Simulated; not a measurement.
Reference: monolayer PbI2, PBE, rigid bands (plane waves, PAW, scalar-relativistic); axes and stresses refer to this cell.

```xyz
3
Lattice="4.6700 0.0000 0.0000 -2.3350 4.0443 0.0000 0.0000 0.0000 19.7422" Properties=species:S:1:pos:R:3 pbc="T T T"
Pb     0.0000     0.0000     9.8711
I      0.0000     2.6962    11.7322
I      2.3350     1.3481     8.0100
```

* **electron conductivity mass**: 0.30 mₑ
* **band gap**: 2.52 eV
* **hole conductivity mass**: 1.53 mₑ

Problem. Change: biaxial strain +3 %. What happens to electron conductivity mass, band gap, hole conductivity mass?

Solution. electron conductivity mass rises to 0.31 mₑ; band gap drops to 2.40 eV; hole conductivity mass increases to 1.85 mₑ.

Problem. Change: biaxial strain -1 %. What happens to electron conductivity mass, band gap, hole conductivity mass?

Solution. electron conductivity mass moves little, to 0.29 mₑ; band gap moves little, to 2.55 eV; hole conductivity mass shrinks to 1.44 mₑ.

Problem. Change: biaxial strain -2 %. What happens to electron conductivity mass, band gap, hole conductivity mass?

Solution. electron conductivity mass moves little, to 0.29 mₑ; band gap moves little, to 2.60 eV; hole conductivity mass shrinks to 1.36 mₑ.

Problem. Change: biaxial strain -3 %. What happens to electron conductivity mass, band gap, hole conductivity mass?

Solution. electron conductivity mass moves little, to 0.29 mₑ; band gap grows to 2.63 eV; hole conductivity mass decreases to 1.30 mₑ.

Masses are for dilute carriers at 300 K, harmonic means over directions unless an axis is named. Spin-orbit coupling is left out unless a row names it; without it the gap and masses of crystals with these elements can be far off. The structure type is held under load, also where the real crystal would transform.
